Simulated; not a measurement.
A user runs the program on a (100) slab of HgS (cut from a parent of space group no. 154; 18 atoms in the cell) and asks whether the run is sound. The aim is a self-consistent single point with DFT, PBE, plane waves, PAW files.

Cell that was meant: a = 4.4218 Å, b = 9.7261 Å, c = 24.5845 Å, α = 90.00°, β = 90.00°, γ = 90.00°.

Part of the input:

Input:
```yaml
    - { symbol: S, position_ang: [1.076530, 8.105079, 17.584506] }
    - { symbol: S, position_ang: [1.893533, 4.863049, 15.499101] }
basis:
  ecutwfc: 105.0
kpoints:
  mp_grid: { grid: [4, 2, 1] }
hamiltonian:
```

The program printed (abridged):

```
   [... lines left out ...]
Bands: 141, of which v1, the nominal top of the filled ones, is band 117 counted from 1 (116 counted from 0)
Symmetry: 1 space group operations
Space group: P1 (ITA 1), of the structure as read, at distance tolerance 1.0e-4 Å
k-points: 6 of 8 (time reversal used)
Initial density: superposition of atomic densities (neutral atoms: chi_scale 0, normalization atom)
Initial wavefunctions: pseudopotential atomic-orbital guess
Eigensolver: davidson
Functional: x = pbe(κ = 0.804, μ = 0.2195149727645171), c = pbe(β = 0.06672455060314922)
SCF iter   1: F=—  HF=-131269.274979 eV  |F-HF|=—  |Δ(HF+E_count)|=         —  Δρ=3.89e-1  dr2=1.72e3  ethr=3.10e-3  p=-0.000 e·Å  D=-2.86e-6 V/Å  ΔV_dip=0.00 eV  dr2_dipole=9.58e-2  V_vac-E_F(+/−)=1.53/1.53 eV  ⟨swp⟩=8.3  Hψ=3755  notcnv=0
all-band conjugate gradients solve this SCF's bands
efield: sawtooth ramp at fractional position 0.9500 (placed from the atoms, in the widest stretch of the axis that holds none …
   [... lines left out ...]
WARN: efield: at this solve's end the planar-averaged density reaches 7.20e-4 e/Å³ inside the ramp window [0.9093, 0.0907] (bound 1e-5 e/Å³) …
SCF 1 converged in 28 iterations: F = -130420.992914 eV  dr2 = 3.53e-8
Stability not checked (fill_not_monotonic)
Free energy (F): -130420.992914 eV
Internal energy: -130421.042181 eV  (E = F + TS)
E sigma→0 (E₀):  -130421.009336 eV
Entropy (-TS):   0.049266 eV (2.737 meV/atom)
Fermi energy:    -0.453576 eV
Dipole field:    D = -0.001393 V/Å  (p = -0.008141 e·Å, saw-weighted, corrected)
Work function:   Φ+ = withheld (plateau slope 2.7e-1 eV/Å)   Φ− = withheld (plateau slope 2.3e-1 eV/Å)
   [... lines left out ...]
Levels:          The Fermi level and band energies are counted from a zero that moves with the ramp; work functions are not
   [... lines left out ...]
  atom  13  S      1.06835434    -0.02860073    -1.85776132
  atom  14  S     -2.07129313     0.05900473    -0.08834783
  atom  15  S      1.06543391     0.01025263     1.89317356
  atom  16  S      0.75793843    -0.88528501    -2.74379774
  atom  17  S     -0.77930773    -0.54477926    -0.35324968
  atom  18  S      1.07765993    -0.01709793     1.61767336
```

Task: Can these results be used? Check the input.

Result: The run is not sound. The fault is a basis or grid far too coarse for these potentials. The error of an incomplete plane-wave basis or grid does not cancel at such settings. To fix it, restore the cutoff that the potentials need and check convergence. The run converged in 28 iterations without an error; against the sound input the free energy rises by 113 eV/atom and the largest force goes from 1.044 to 2.981 eV/Å.

An input that runs soundly differs in these lines (not the only fix; some lines may just follow from the change or write a value another way):
```diff
-  ecutwfc: 105.0
+  ecutwfc: 420.0
```

With that input, the run converged in 20 iterations: free energy E − TS (on the zero of these files) -132456.3248 eV; largest force (vector length) 1.044 eV/Å (DFT, PBE, plane waves, PAW files).

On the sound input: the starting cell comes from a database of computed structures (which also holds hypothetical and non-ambient phases and stackings), without a prior relaxation at this level. The slab is cut from that crystal, and its faces are unrelaxed. Its lattice was rescaled in the plane by a random factor within 2.5 % of one. Spin-orbit coupling is off. Spin polarisation is off, though cut faces can carry moments. Forces in this geometry exceed 1 eV/Å.
